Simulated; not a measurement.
# SnO: strain tensor (xx, yy, zz, yz, xz, xy) = (−0.36, +3.29, +1.50, −0.91, −1.37, +0.74) %

The parent structure is SnO in the litharge type structure (space group P4/nmm, No. 129; a = 3.837 Å, c = 4.759 Å; layered, stacked along the Cartesian z axis). Axes: x, y, z lie along a, b, c of the conventional cell.

Perturbation: the symmetric strain tensor [-0.0036 0.0073 -0.0137; 0.0073 0.0329 -0.0091; -0.0137 -0.0091 0.0150]; the atoms relax in the strained cell.

The values are results of PBE-D3(BJ), scalar-relativistic without spin-orbit coupling, not measurements. k-mesh 12×12×10 (Γ-centred); smearing 0.05 eV (Fermi–Dirac).

The volume per atom increases by 0.776 Å³ to 18.29 Å³ and the space group goes from P4/nmm (No. 129) to P-1 (No. 2). The energy increases by 7.6 meV/atom and the pressure (mean of the normal stresses, compression positive) goes from zero to -1.9 GPa. The band gap changes from zero to 0.33 eV (an upper bound: an edge found on the path is not a true extremum; the changed cell) and the largest internal atomic displacement is 0.045 Å. The stress (xx, yy, zz, yz, xz, xy; compression positive) comes out as (-2.3, -2.7, -0.8, 0.4, 0.6, -1.1) GPa (rough).

Without a gap, meshes like the base's 12×12×10 leave anisotropic stresses uncertain by several tenths of a GPa, and small strain energies with them. No phonon test of stability was made. All final runs are without spin polarisation. A zero or small gap of SnO can be the functional's error rather than a property of the material.
